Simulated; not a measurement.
C vacancy + C vacancy + Cr interstitial in diamond

Calculation: PBE, PAW (plane waves to 420 eV). The supercell holds 64 host sites (2×2×2 repeats of the unit cell), with a 2×2×2 shifted k-point sampling for the final energies. Sites at the start: the C site; C 1.55 Å away; midway between the emptied sites. Finite-size correction: monopole term and site-potential alignment. Dielectric constants: PBE linear response of the host. Host gap at this level: 4.13 eV. These values are not converged in cell size to better than tenths of an eV. PBE underestimates the host's gap, which shifts levels and can delocalise carriers. Spin–orbit coupling is left out, and no Hubbard U is applied to the open shells. Each state is the lowest found from its start.

Formation energies E_f are given with the Fermi level at the valence-band maximum. Chemical conditions: impurity bounded by its compound with the host (Δμ(C) = 0.14 eV, Δμ(Cr) = -0.14 eV, bounded by Cr23C6 (Fm-3m); only phases computed here count, gases as isolated molecules at 0 K). Reference phases: C: graphite, Cr: bcc Cr, antiferromagnetic.

```
charge         moment (μB)  point group  largest move off a lattice site (Å)  image correction with alignment (eV)  E_f, impurity bounded by its compound with the host (eV)  above the lowest spin state (eV)
------  ------------------  -----------  -----------------------------------  ------------------------------------  --------------------------------------------------------  --------------------------------
+1†                    3.0            –                                 0.15                                  0.44                                                         –                              0.00
+1†                    3.0            –                                 0.15                                  0.44                                                         –                              0.00
0                      2.0           Cs                                 0.15                                  0.00                                                      7.48                              0.00
−1                     1.0           Cs                                 0.16                                  0.26                                                      8.20                              0.00
−1                     1.0           Cs                                 0.16                                  0.26                                                      8.20                              0.00
−2                     2.0           C2                                 0.12                                  1.27                                                     10.88                              0.00
−2      not spin-polarised           Cs                                 0.16                                  1.32                                                     11.69                              0.80
```

† Not settled in this cell, so no level is given: charge +1: level within 0.1 eV of a band edge or past it.

Point groups are those of the whole cell at tolerances of 0.03 and 0.1 Å ("near" where only the looser one holds); none is given for unsettled states.

Starting moments that weren't kept: charge +1 began with 5 μB and ended with 3.0; charge +1 began with 1 μB and ended with 3.0; charge 0 began with 4 μB and ended with 2.0; charge −1 began with 3 μB and ended with 1.0.

Transition levels above the valence-band maximum: ε(0/−1) = 0.73 eV; ε(−1/−2) = 2.68 eV. On the lower envelope of the bound states, inside the gap: (0/−1) at 0.73 eV; (−1/−2) at 2.68 eV.

Flagged in the runs: a doubtful potential alignment, a strain field that reaches the edge of the cell.

All states together cost very roughly 80 core-minutes.
